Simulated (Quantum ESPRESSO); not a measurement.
Worked example: relaxation of the atoms of AlSb (zinc blende with one atom displaced, which lowers the symmetry to R3m; 2 atoms in the cell) in Quantum ESPRESSO.

Level of theory: PBE, SSSP 1.1.2 efficiency (PBE) pseudopotentials (plane waves; Quantum ESPRESSO).

The input file:

```fortran
&CONTROL
  calculation = 'relax',
  prefix = 'pwscf',
  outdir = './out',
  pseudo_dir = './',
  forc_conv_thr = 1.9e-04,
/
&SYSTEM
  ibrav = 5,
  celldm(1) = 8.179888779,
  celldm(4) = 0.50000000000,
  nat = 2,
  ntyp = 2,
  ecutwfc = 40,
  ecutrho = 320,
  occupations = 'smearing',
  smearing = 'fermi-dirac',
  degauss = 0.000734986,
/
&ELECTRONS
  conv_thr = 1e-10,
/
&IONS
/
ATOMIC_SPECIES
Al    26.9815  Al.pbe-n-kjpaw_psl.1.0.0.UPF
Sb   121.7600  sb_pbe_v1.4.uspp.F.UPF
ATOMIC_POSITIONS {crystal}
Al    0.014147000    0.014147000    0.014147000
Sb    0.250000000    0.250000000    0.250000000
K_POINTS {automatic}
7 7 7  0 0 0
```

Output (repeated stretches shortened):

```
     Self-consistent Calculation

     iteration #  1     ecut=    40.00 Ry     beta= 0.70

     total energy              =    -224.09564575 Ry
     estimated scf accuracy    <       0.89745225 Ry

     iteration #  2     ecut=    40.00 Ry     beta= 0.70

     total energy              =    -224.41509800 Ry
     estimated scf accuracy    <       0.26667233 Ry

     iteration #  3     ecut=    40.00 Ry     beta= 0.70

     total energy              =    -224.46928213 Ry
     estimated scf accuracy    <       0.00157317 Ry

   [... 3 blocks of this kind left out ...]

     iteration #  7     ecut=    40.00 Ry     beta= 0.70

     total energy              =    -224.46957477 Ry
     estimated scf accuracy    <          1.8E-09 Ry

     iteration #  8     ecut=    40.00 Ry     beta= 0.70
     End of self-consistent calculation

     the Fermi energy is     7.0352 ev

!    total energy              =    -224.46957477 Ry
     estimated scf accuracy    <          8.1E-11 Ry
     smearing contrib. (-TS)   =       0.00000000 Ry
     internal energy E=F+TS    =    -224.46957477 Ry

     convergence has been achieved in   8 iterations

     Forces acting on atoms (cartesian axes, Ry/au):

     atom    1 type  1   force =     0.00000000    0.00000000   -0.06097908
     atom    2 type  2   force =     0.00000000   -0.00000000    0.06097908

     Total force =     0.086237     Total SCF correction =     0.000016

     BFGS Geometry Optimization
     Energy error            =      7.4E-03 Ry
     Gradient error          =      6.1E-02 Ry/Bohr

     number of scf cycles    =   1
     number of bfgs steps    =   0

   [... lines left out ...]
     the Fermi energy is     6.7174 ev
!    total energy              =    -224.47763828 Ry
     Total force =     0.000020     Total SCF correction =     0.000000
     bfgs converged in   5 scf cycles and   4 bfgs steps
   [... lines left out ...]
     (criteria: energy <  1.0E-04 Ry, force <  1.9E-04 Ry/Bohr)

     End of BFGS Geometry Optimization

     Final energy             =    -224.4776382795 Ry

     File ./out/pwscf.bfgs deleted, as requested
Begin final coordinates

ATOMIC_POSITIONS (crystal)
Al               0.0070756046        0.0070756046        0.0070756046
Sb               0.2570713954        0.2570713954        0.2570713954
End final coordinates

   JOB DONE.
```

The run converged. 

Summary of the result:
- Free energy E − TS = -3054.1739 eV
- Top of the valence band (on the code's own zero) = 6.39 eV
- Gap on the k-point mesh = 1.20 eV
- Relaxation steps = 4

The starting cell has typed, rounded lattice constants, without a prior relaxation at this level. Its lattice was rescaled by up to half a per cent. For this run, on top of that: one atom moved by 0.15 angstrom. Spin-orbit coupling is off. The cell is held fixed, and the atoms return to the ideal zinc-blende arrangement, to within the force threshold.

Cost on one core of a shared machine: roughly 80 s.
